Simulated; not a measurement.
A self-consistent single point of MnNi (P4/mmm, 2 atoms in the cell) with the unnamed code.

Level of theory: BLYP, default PAW files made with PBE (plane waves; the unnamed code).

```
MnNi
1.0
    2.92832     0.00000     0.00000
    0.00000     2.92832     0.00000
    0.00000     0.00000     2.88912
Mn Ni
1 1
Cartesian
  0.00000   0.00000   0.00000
  1.46416   1.46416   1.44456
```
Moments meant for the start (each program seeds them in its own way; μB, in the order of the atoms Mn Ni): 4.0 2.0.

Reference input (self-consistent single point, DFT, LDA (PW92), plane waves, default PAW files made with PBE): basis.ecutwfc = 420 eV; kpoints.mp_grid.grid = 15 15 15; hamiltonian.xc = lda; hamiltonian.pseudopotentials = {kind: paw} (the program's default PAW files); magnetization.spin_polarized = true; scf.occupations.method = cold; scf.occupations.width = 0.1 eV. This run's input differs from it in these lines:

Unnamed-code input:
```diff
@@ -13,3 +13,3 @@
 hamiltonian:
-  xc: lda
+  xc: blyp
   pseudopotentials: { kind: paw }
```

Output (repeated stretches shortened):

```
SCF iter   1: F=—  HF=-9753.224706 eV  |F-HF|=—  |Δ(HF+E_count)|=         —  Δρ=1.03e-1 (↑1.03e-1 ↓6.01e-2)  dr2=6.39e-1  dr2_m=1.40e0  M=4.345 μB ∫|m|=4.411 μB  β_m=0.30  ethr=1.94e-3  ⟨swp⟩=1.0  Hψ=67719  notcnv=0
Mixer restart at iter 1: flushing history
all-band conjugate gradients solve this SCF's bands
preconditioner: auto → none
   [... lines left out ...]
SCF iter  14: F=—  HF=-9754.450134 eV  |F-HF|=—  |Δ(HF+E_count)|=   6.95e-7  S|Δr|=    0.00e0  Δρ=3.25e-5 (↑3.81e-6 ↓3.25e-5)  dr2=2.17e-7  dr2_m=5.33e-8  M=4.305 μB ∫|m|=4.436 μB  β_m=0.58  ethr=1.40e-9  ⟨swp⟩=2.1  Hψ=20173  notcnv=0  defer=1161
SCF iter  15: F=-9754.450134 eV  HF=-9754.450134 eV  |F-HF|=1.75e-8  |Δ(HF+E_count)|=   1.44e-8  S|Δr|=    0.00e0  Δρ=1.01e-5 (↑2.27e-6 ↓1.01e-5)  dr2=2.08e-8  dr2_m=6.16e-9  M=4.305 μB ∫|m|=4.436 μB  ethr=3.03e-10  ⟨swp⟩=7.6  Hψ=53842  notcnv=0
SCF 1 converged in 15 iterations: F = -9754.450134 eV  dr2 = 2.08e-8
Stability not checked (fill_not_monotonic)
Magnetization: 4.3046 μB (18.6523 up, 14.3477 down)
Absolute magnetization: 4.4371 μB (∫|ρ↑−ρ↓|, with the PAW one-centre terms)
Spin contamination: 0.0761 ħ² per cell (⟨S²⟩ above its minimum at these occupations)
Per-site moments (μB) at R_I (Å): [(3.409140830032808, 1.041452843134532), (0.8020857413263808, 1.041452843134532)]
Free energy (F): -9754.450134 eV
Internal energy: -9754.449875 eV  (E = F + TS)
E sigma→0 (E₀):  -9754.450048 eV
Entropy (-TS):   -0.000259 eV (-0.130 meV/atom)
Fermi energy:    17.301603 eV
   [... lines left out ...]
  atom   2  Ni     0.00000000     0.00000000     0.00000000
--- Stress (GPa, compression-positive) ---
        7.063986       0.000000       0.000000
        0.000000       7.063986       0.000000
        0.000000       0.000000       6.891818
  P = ⅓ Tr σ = 7.0066 GPa (70.066 kbar)
  The stress holds the Pulay correction. Without it, at fixed plane waves, as pw.x and ABINIT print it: P = 6.9409 GPa
```

The run converged in 15 iterations. Against the reference run the pressure goes from -14.58 to 7.01 GPa and the size of the net moment stays at 2.15 μB/atom.

The starting cell comes from a database of computed structures (which also holds hypothetical and non-ambient phases and stackings), without a prior relaxation at this level. Both runs are ferromagnetic, with the Mn and Ni moments parallel. The cell is a nearly cubic CsCl-type one, whereas MnNi at room temperature has the tetragonal CuAu-type (L1₀) structure and is an antiferromagnet, whose opposed Mn moments don't fit in a cell with a single Mn atom. The moments and pressures here are therefore not those of its ground state. With a pressure of about 7 GPa the cell is away from its equilibrium volume at this level. The unnamed code's pressure includes its estimate of the finite-basis (Pulay) stress.
